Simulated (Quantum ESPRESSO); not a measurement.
Input and output of a self-consistent single point for a (110) slab of CdSe (cut from a parent of space group no. 186; 16 atoms in the cell) (Quantum ESPRESSO)

Computed with PBE, GBRV 1.5 ultrasoft (PBE) pseudopotentials (plane waves; Quantum ESPRESSO).

Input:

```fortran
&CONTROL
 calculation = 'scf',
 prefix = 'pwscf',
 outdir = './tmp',
 pseudo_dir = './',
 verbosity = 'high',
 tprnfor = .true.,
 tstress = .true.,
/
&SYSTEM
 ibrav = 0,
 nat = 16,
 ntyp = 2,
 ecutwfc = 40,
 ecutrho = 200,
 occupations = 'smearing',
 smearing = 'methfessel-paxton',
 degauss = 0.0099958,
/
&ELECTRONS
 conv_thr = 1.0d-9,
 mixing_beta = 0.3,
 mixing_mode = 'local-TF',
/
ATOMIC_SPECIES
Cd   112.4140  cd_pbe_v1.uspp.F.UPF
Se    78.9710  se_pbe_v1.uspp.F.UPF
CELL_PARAMETERS {angstrom}
   7.10472900     0.00000000     0.00000000
   0.00000000     7.54345600     0.00000000
   0.00000000     0.00000000    16.51910000
ATOMIC_POSITIONS {crystal}
Cd    0.50005000    0.57575800    0.30268000
Cd    0.00005000    0.24242400    0.30268000
Cd    0.50005000    0.07575800    0.43422500
Cd    0.00005000    0.74242400    0.43422500
Cd    0.50005000    0.57575800    0.56577500
Cd    0.00005000    0.24242400    0.56577500
Cd    0.50005000    0.07575800    0.69732000
Cd    0.00005000    0.74242400    0.69732000
Se    0.12409000    0.57575800    0.30268000
Se    0.62409000    0.24242400    0.30268000
Se    0.12409000    0.07575800    0.43422500
Se    0.62409000    0.74242400    0.43422500
Se    0.12409000    0.57575800    0.56577500
Se    0.62409000    0.24242400    0.56577500
Se    0.12409000    0.07575800    0.69732000
Se    0.62409000    0.74242400    0.69732000
K_POINTS {automatic}
3 3 1  0 0 0
```

Output (repeated stretches shortened):

```
     Message from routine setup:
     using ibrav=0 with symmetry is DISCOURAGED, use correct ibrav instead
     G-vector sticks info
     --------------------
     sticks:   dense  smooth     PW     G-vecs:    dense   smooth      PW
     Sum        3049    2439    647               285149   204227   28219

     bravais-lattice index     =            0
     lattice parameter (alat)  =      13.4260  a.u.
     unit-cell volume          =    5974.4903 (a.u.)^3
     number of atoms/cell      =           16
     number of atomic types    =            2
     number of electrons       =       144.00
     number of Kohn-Sham states=           86
     kinetic-energy cutoff     =      40.0000  Ry
     charge density cutoff     =     200.0000  Ry
     scf convergence threshold =      1.0E-09
     mixing beta               =       0.3000
     number of iterations used =            8  local-TF  mixing
     Exchange-correlation= SLA  PW   PBE  PBE
                           (   1   4   3   4   0   0   0)

     crystal axes: (cart. coord. in units of alat)
               a(1) = (   1.000000   0.000000   0.000000 )
               a(2) = (   0.000000   1.061751   0.000000 )
               a(3) = (   0.000000   0.000000   2.325085 )

     reciprocal axes: (cart. coord. in units 2 pi/alat)
               b(1) = (  1.000000  0.000000  0.000000 )
               b(2) = (  0.000000  0.941840  0.000000 )
               b(3) = (  0.000000  0.000000  0.430092 )

     ./cd_pbe_v1.uspp.F.UPF
     Pseudo is Ultrasoft + core correction, Zval = 12.0
     Using radial grid of  889 points,  6 beta functions with:
     Q(r) pseudized with  6 coefficients,  rinner =    1.000   1.000   1.000
                                                       1.000   1.000

     ./se_pbe_v1.uspp.F.UPF
     Pseudo is Ultrasoft + core correction, Zval =  6.0
     Using radial grid of  877 points,  6 beta functions with:
   [... lines left out ...]
        11        Se     tau(  11) = (  0.1240900  0.0757580  0.4342250  )
        12        Se     tau(  12) = (  0.6240900  0.7424240  0.4342250  )
        13        Se     tau(  13) = (  0.1240900  0.5757580  0.5657750  )
        14        Se     tau(  14) = (  0.6240900  0.2424240  0.5657750  )
        15        Se     tau(  15) = (  0.1240900  0.0757580  0.6973200  )
        16        Se     tau(  16) = (  0.6240900  0.7424240  0.6973200  )

     number of k points=     5  Methfessel-Paxton smearing, width (Ry)=  0.0100
                       cart. coord. in units 2pi/alat
        k(    1) = (   0.0000000   0.0000000   0.0000000), wk =   0.2222222
        k(    2) = (   0.0000000   0.3139467   0.0000000), wk =   0.4444444
        k(    3) = (   0.3333333   0.0000000   0.0000000), wk =   0.4444444
        k(    4) = (   0.3333333   0.3139467   0.0000000), wk =   0.4444444
        k(    5) = (  -0.3333333   0.3139467   0.0000000), wk =   0.4444444

     Dense  grid:   285149 G-vectors     FFT dimensions: (  64,  72, 144)

     Smooth grid:   204227 G-vectors     FFT dimensions: (  60,  60, 125)

     Initial potential from superposition of free atoms

     starting charge     139.9991, renormalised to     144.0000

     negative rho (up, down):  1.817E-01 0.000E+00
     Self-consistent Calculation

     iteration #  1     ecut=    40.00 Ry     beta= 0.30
     Davidson diagonalization with overlap

---- Real-time Memory Report at c_bands before calling an iterative solver
           990 MiB given to the printing process from OS
           460 MiB allocation reported by mallinfo(arena+hblkhd)
------------------
     ethr =  1.00E-02,  avg # of iterations =  3.0

     Threshold (ethr) on eigenvalues was too large:
     Diagonalizing with lowered threshold

     Davidson diagonalization with overlap

---- Real-time Memory Report at c_bands before calling an iterative solver
          1313 MiB given to the printing process from OS
           467 MiB allocation reported by mallinfo(arena+hblkhd)
------------------
     ethr =  6.13E-04,  avg # of iterations =  2.0

     negative rho (up, down):  1.753E-01 0.000E+00

     total energy              =   -1267.26940042 Ry
     estimated scf accuracy    <       0.87831767 Ry

     iteration #  2     ecut=    40.00 Ry     beta= 0.30
     Davidson diagonalization with overlap

   [... lines left out ...]
     estimated scf accuracy    <       0.03125006 Ry

   [... 12 blocks of this kind left out ...]

     iteration # 16     ecut=    40.00 Ry     beta= 0.30
     Davidson diagonalization with overlap

---- Real-time Memory Report at c_bands before calling an iterative solver
          1366 MiB given to the printing process from OS
           555 MiB allocation reported by mallinfo(arena+hblkhd)
------------------
     ethr =  1.36E-11,  avg # of iterations =  2.8

     negative rho (up, down):  1.812E-01 0.000E+00

     total energy              =   -1267.09988589 Ry
     estimated scf accuracy    <          3.0E-09 Ry

     iteration # 17     ecut=    40.00 Ry     beta= 0.30
     Davidson diagonalization with overlap

---- Real-time Memory Report at c_bands before calling an iterative solver
          1366 MiB given to the printing process from OS
           555 MiB allocation reported by mallinfo(arena+hblkhd)
------------------
     ethr =  2.06E-12,  avg # of iterations =  5.6

     negative rho (up, down):  1.812E-01 0.000E+00
     End of self-consistent calculation

          k = 0.0000 0.0000 0.0000 ( 25581 PWs)   bands (ev):

   -12.1926 -11.9515 -11.9369 -11.9336 -11.4343 -11.4207 -11.3256 -11.3253
    -7.6918  -7.6877  -7.6862  -7.6773  -7.6653  -7.6334  -7.6241  -7.6117
    -7.6019  -7.5978  -7.5917  -7.5817  -7.5680  -7.5510  -7.5501  -7.5193
    -7.5083  -7.5071  -7.4851  -7.4818  -7.4755  -7.4755  -7.4677  -7.4536
    -7.4256  -7.3745  -7.3554  -7.3352  -7.3192  -7.3100  -7.3064  -7.2878
    -7.2754  -7.2583  -7.1290  -7.1144  -7.1063  -6.9801  -6.9654  -6.9606
    -3.8444  -3.6680  -3.5068  -3.2630  -3.1942  -3.0738  -2.5035  -2.3041
    -2.0611  -1.8682  -1.7106  -1.6259  -1.3550  -1.1942  -1.1713  -1.0787
    -0.7830  -0.6965  -0.6287  -0.4795  -0.1558  -0.0940  -0.0437  -0.0196
     0.8794   1.9805   2.1578   2.3452   3.4580   3.8907   4.1216   4.2206
     4.7187   4.7496   4.9226   5.1106   5.4909   5.6111

     occupation numbers
     1.0000   1.0000   1.0000   1.0000   1.0000   1.0000   1.0000   1.0000
     1.0000   1.0000   1.0000   1.0000   1.0000   1.0000   1.0000   1.0000
     1.0000   1.0000   1.0000   1.0000   1.0000   1.0000   1.0000   1.0000
     1.0000   1.0000   1.0000   1.0000   1.0000   1.0000   1.0000   1.0000
     1.0000   1.0000   1.0000   1.0000   1.0000   1.0000   1.0000   1.0000
     1.0000   1.0000   1.0000   1.0000   1.0000   1.0000   1.0000   1.0000
     1.0000   1.0000   1.0000   1.0000   1.0000   1.0000   1.0000   1.0000
     1.0000   1.0000   1.0000   1.0000   1.0000   1.0000   1.0000   1.0000
     1.0000   1.0000   1.0000   1.0000   1.0000   1.0000   1.0000   1.0000
    -0.0000  -0.0000  -0.0000  -0.0000  -0.0000  -0.0000  -0.0000  -0.0000
    -0.0000  -0.0000  -0.0000  -0.0000  -0.0000  -0.0000

          k = 0.0000 0.3139 0.0000 ( 25537 PWs)   bands (ev):

   -12.1378 -12.0256 -11.9219 -11.9145 -11.4404 -11.4328 -11.3227 -11.3225
    -7.6785  -7.6784  -7.6695  -7.6693  -7.6522  -7.6360  -7.6156  -7.6147
    -7.6044  -7.6030  -7.5829  -7.5767  -7.5680  -7.5482  -7.5351  -7.5197
    -7.5108  -7.5003  -7.4985  -7.4909  -7.4714  -7.4694  -7.4661  -7.4466
   [... lines left out ...]
     the Fermi energy is     0.4461 ev
!    total energy              =   -1267.09988589 Ry
   [... lines left out ...]
     atom    5 type  1   force =     0.00185864    0.00288008    0.00520654
     atom    6 type  1   force =     0.00185764   -0.00287925    0.00520723
     atom    7 type  1   force =    -0.01606208   -0.02350905   -0.02712572
     atom    8 type  1   force =    -0.01606277    0.02351076   -0.02712767
     atom    9 type  2   force =     0.00948246    0.00029577   -0.02423464
     atom   10 type  2   force =     0.00948290   -0.00029671   -0.02423460
     atom   11 type  2   force =     0.00472159   -0.00787479   -0.01310417
     atom   12 type  2   force =     0.00472162    0.00787319   -0.01310441
     atom   13 type  2   force =     0.00472159   -0.00787479    0.01310417
     atom   14 type  2   force =     0.00472162    0.00787319    0.01310441
     atom   15 type  2   force =     0.00948246    0.00029577    0.02423464
     atom   16 type  2   force =     0.00948290   -0.00029671    0.02423460

     Total force =     0.100375     Total SCF correction =     0.000062

     negative rho (up, down):  1.812E-01 0.000E+00
          total   stress  (Ry/bohr**3)                   (kbar)     P=       -2.53
  -0.00004016   0.00000000   0.00000000           -5.91        0.00        0.00
   0.00000000  -0.00001726   0.00000000            0.00       -2.54        0.00
   0.00000000   0.00000000   0.00000581            0.00        0.00        0.86

   JOB DONE.
```

The run converged in 17 iterations.

The starting cell comes from a database of computed structures (which also holds hypothetical and non-ambient phases and stackings), without a prior relaxation at this level. The slab is cut from that crystal, and its faces are unrelaxed. Its lattice was rescaled in the plane by a random factor within 2.5 % of one. Spin polarisation is off, though cut faces can carry moments; a gap of a slab can lie between surface states. Forces in this geometry exceed 1 eV/Å.

Cost on one core of a shared machine: roughly 6 min.
